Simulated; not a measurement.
# Fault energy of cubic ZnS on sliding a {111} shuffle plane along <110>

Cell of 6 layers at fixed height, atoms free along the normal alone. Materials are held in the type named, stable or not.

Computed with PBE (plane waves to 420 eV, PAW). No spin–orbit coupling; PBE gaps are too small against experiment.

```
slide (a/2<110>)  γ (mJ/m²)
----------------  ---------
0.1                      59
0.2                       …
0.3                     507
0.4                     793
```

Q: Complete the blanks.

A: 
- 0.2, γ (mJ/m²): 234
